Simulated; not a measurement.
The parent structure is Mg$_{2}$Sn (space group Fm-3m, No. 225; a = 6.7471 Å; relaxed with 0.1 eV smearing). Axes: x, y, z lie along the cube axes.

Structures relaxed with PBEsol (PAW, no spin-orbit coupling).

Base:

Simulated powder pattern, Cu Kα, λ = 1.54184 Å (kinematic, ideal powder, no thermal factors, no anomalous dispersion; the 10 strongest lines at most, above 2 %, up to 2θ = 90°):

```csv
2θ (°),I/Imax (%),hkl
22.83,100,(111)
26.42,16,(200)
37.71,83,(220)
44.54,50,(311)
54.39,14,(400)
59.74,21,(331)
68.08,28,(422)
72.84,15,(511)
80.53,8.5,(440)
85.06,15,(531)
```

One thing is altered: tensile biaxial strain of 1.67 % in the plane normal to [111], as in epitaxy on a mismatched substrate; the out-of-plane cell vector and the atoms relax.

**Question.** How do the reflections move or split?

**Answer.** 
Simulated powder pattern, Cu Kα, λ = 1.54184 Å (kinematic, ideal powder, no thermal factors, no anomalous dispersion; the 10 strongest lines at most, above 2 %, up to 2θ = 90°):

```csv
2θ (°),d (Å),I/Imax (%),hkl
22.51,3.949,100,(1 1 -1)
23.03,3.861,33,(111)
26.21,3.400,22,(200)
37.07,2.425,57,(2 0 -2)
37.73,2.384,54,(220)
43.80,2.067,17,(1 1 -3)
44.09,2.054,35,(3 1 -1)
44.67,2.029,16,(311)
53.93,1.700,19,(400)
67.25,1.392,19,(4 2 -2)
```

The indices refer to the base's conventional cell; one index is shown for lines that coincide. The space group is now R-3m (No. 166).

Whether these cells are dynamically stable was not tested.
